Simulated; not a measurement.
## Si on the (111) surface of silicon (2x2 Si adatom at T4; a constructed slab, bottom: 4 H on 4 bottom sites), one in a cell of 52 Å², started at the site 'over Si at depth 1.3 Å'

Computed with PBE (plane waves to 420 eV, PAW).

Slab: 38 atoms, 12.9 Å thick at the start with caps and adatoms under the adsorbate (thin: gaps and levels are the slab's own); k 3x3x1, smearing 0.01 eV, dipole-corrected; 20 atoms held, the rest relaxed; held to the start's symmetry, so lower structures may exist; spin-polarised, no spin-orbit, no U, no dispersion correction. The starting moment vanished. At the end it is bonded to 2 Si. In PBE it is, or lies within 0.03 eV of, the lowest of the starts that converged.

```json
{
  "energy_of_the_end_state_in_which_the_adsorbate_broke_or_entered_a_bond_of_the_host_against_an_atom_of_silicon": "1.01 eV",
  "gap_of_the_slab_on_its_k_mesh": "0.39 eV",
  "highest_filled_level_below_the_top_vacuum_level": "4.90 eV",
  "change_of_the_step_from_the_bottom_to_the_top_vacuum_level_against_the_clean_slab": "-0.054 eV",
  "energy_released_by_relaxation": "0.35 eV",
  "height of the binding atom over the mean of the host atoms within 0.3 Å of the top one": "0.957 Å",
  "magnetic_moment_of_the_cell": "0.00 μB",
  "largest_move_of_a_host_atom": "0.44 Å",
  "caution": "the clean host was not checked against rearrangement in a larger or rattled cell",
  "cost": "roughly 25 core-minutes"
}
```

A negative adsorption energy means that the adsorbate is more stable on the surface than in its reference.
